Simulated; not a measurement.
What tensor shear ε_xz = +1.67 % does to TiO2

Consider TiO$_{2}$ in the anatase structure (space group I4_1/amd, No. 141; a = 3.7988 Å, c = 9.7007 Å). Axes: x, y, z lie along a, b, c of the conventional cell.

One thing is altered: a pure shear with ε_xz = ε_zx = 0.0167; the atoms relax in the strained cell.

All numbers come from PBE (plane waves to 420 eV, PAW, no spin-orbit coupling). k-mesh 12×12×12 (Γ-centred); smearing 0.05 eV (Fermi–Dirac).

Space group: C2/m (No. 12) (base I4_1/amd (No. 141))
Energy relative to the base (free energy F): +2.0 meV/atom
Pressure (mean of the normal stresses, compression positive): -0.07 GPa (base 0.00 GPa)
Band gap: 2.13 eV (base 2.13 eV)
Gap character: indirect, L₂–Γ (13 % along) → Γ
Smallest direct gap: 2.44 eV (base 2.43 eV)
Largest internal atomic displacement: 0.048 Å
Stress (xx, yy, zz, yz, xz, xy; compression positive): (0.06, -0.29, 0.02, 0.00, -1.61, 0.00) GPa

Final structure:

```
CELL_PARAMETERS angstrom
     -1.81841     1.89941     4.81863
      1.98041    -1.89941     4.88207
      1.81841     1.89941    -4.81863
ATOMIC_POSITIONS crystal
  Ti 0.74995 0.25979 0.50984
  Ti 0.00005 0.99021 0.99016
  O  0.54375 0.03115 0.48740
  O  0.79378 0.79941 0.00562
  O  0.20625 0.21885 0.01260
  O  0.95622 0.45059 0.49438
```

Stability against distortions was not tested. The final runs are not spin-polarised. k-point labels follow each cell's own Brillouin zone.

The program is a code for electronic structure.
